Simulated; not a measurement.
A structure of (SiC)4/(AlN)4 wurtzite (10-10) superlattice on AlN -3.0% (SiC held in this type, which need not be the stable form) off equilibrium:

```xyz
32
Lattice="3.0363 0.0000 0.0000 0.0000 4.8676 0.0000 0.0000 0.0000 21.9898" Properties=species:S:1:pos:R:3 pbc="T T T"
Si     0.0000     0.0000     0.0000
C      0.0000     1.8302     0.0000
Si     1.5182     2.4338     0.9099
C      1.5182     4.2640     0.9099
Si     1.5182     0.0000     2.7296
C      1.5182     1.8302     2.7296
Si     0.0000     2.4338     3.6395
C      0.0000     4.2640     3.6395
Si     0.0000     0.0000     5.4593
C      0.0000     1.8302     5.4593
Si     1.5182     2.4338     6.3692
C      1.5182     4.2640     6.3692
Si     1.5182     0.0000     8.1889
C      1.5182     1.8302     8.1889
Si     0.0000     2.4338     9.0988
C      0.0000     4.2640     9.0988
Al     0.0000     0.0000    10.9313
N      0.0000     1.8302    10.9313
Al     1.5182     2.4338    11.8539
N      1.5182     4.2640    11.8539
Al     1.5182     0.0000    13.6991
N      1.5182     1.8302    13.6991
Al     0.0000     2.4338    14.6217
N      0.0000     4.2640    14.6217
Al     0.0000     0.0000    16.4669
N      0.0000     1.8302    16.4669
Al     1.5182     2.4338    17.3895
N      1.5182     4.2640    17.3895
Al     1.5182     0.0000    19.2347
N      1.5182     1.8302    19.2347
Al     0.0000     2.4338    20.1573
N      0.0000     4.2640    20.1573
```

The numbers are results of PBE (plane waves to 420 eV, PAW), not measurements. Scalar-relativistic, without spin–orbit coupling. Its k-point mesh 8×5×1, Fermi–Dirac width 0.01 eV.

Q: What forces act on the atoms (eV/Å, in the order given), and what is the pressure?

A: 
| atom | Fx | Fy | Fz |
|---|---|---|---|
| Si1 | 0.000 | -0.183 | -0.507 |
| C2 | 0.000 | -0.012 | 0.872 |
| Si3 | 0.000 | -1.046 | 0.000 |
| C4 | 0.000 | 0.401 | -0.252 |
| Si5 | 0.000 | -0.352 | -0.126 |
| C6 | 0.000 | 0.587 | -0.137 |
| Si7 | 0.000 | -0.601 | 0.214 |
| C8 | 0.000 | 0.532 | 0.187 |
| Si9 | 0.000 | -0.601 | -0.214 |
| C10 | 0.000 | 0.532 | -0.187 |
| Si11 | 0.000 | -0.352 | 0.126 |
| C12 | 0.000 | 0.587 | 0.137 |
| Si13 | 0.000 | -1.046 | 0.000 |
| C14 | 0.000 | 0.401 | 0.252 |
| Si15 | 0.000 | -0.183 | 0.507 |
| C16 | 0.000 | -0.012 | -0.872 |
| Al17 | 0.000 | -0.896 | 0.213 |
| N18 | 0.000 | 1.235 | -1.367 |
| Al19 | 0.000 | -0.408 | 0.519 |
| N20 | 0.000 | 0.838 | 0.973 |
| Al21 | 0.000 | -0.921 | -0.479 |
| N22 | 0.000 | 0.783 | -0.612 |
| Al23 | 0.000 | -0.765 | 0.427 |
| N24 | 0.000 | 0.810 | 0.567 |
| Al25 | 0.000 | -0.765 | -0.427 |
| N26 | 0.000 | 0.810 | -0.567 |
| Al27 | 0.000 | -0.921 | 0.479 |
| N28 | 0.000 | 0.783 | 0.612 |
| Al29 | 0.000 | -0.408 | -0.519 |
| N30 | 0.000 | 0.838 | -0.973 |
| Al31 | 0.000 | -0.896 | -0.213 |
| N32 | 0.000 | 1.235 | 1.367 |

Pressure: 9.64 GPa.
